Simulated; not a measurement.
```xyz
8
Lattice="2.7182 0.0000 0.0000 -1.3591 2.3540 0.0000 0.0000 0.0000 17.6416" Properties=species:S:1:pos:R:3 pbc="T T T"
Rh     0.0000     0.0000     0.0000
Rh     0.0000     3.1387     2.2115
Rh     0.0000     1.5693     4.4097
Rh     0.0000     3.1387     6.6217
Rh     0.0000     1.5693     8.8208
Rh     0.0000     3.1387    11.0199
Rh     0.0000     1.5693    13.2319
Rh     0.0000     3.1387    15.4301
```

Level of theory: PBE (plane waves to 420 eV, PAW). Spin–orbit coupling is left out. Its k-point mesh 27×27×6, Fermi–Dirac width 0.1 eV.

Which polytype is this, and how does it compare with the cubic form?

Rh 8H (hchhhhhc), stacking ACBCBCBC, hexagonality 75 %, space group P-6m2 (a stacking that need not occur in nature); +30 meV/atom against 3C, layer spacing over a = 0.8113 (ideal 0.8165).
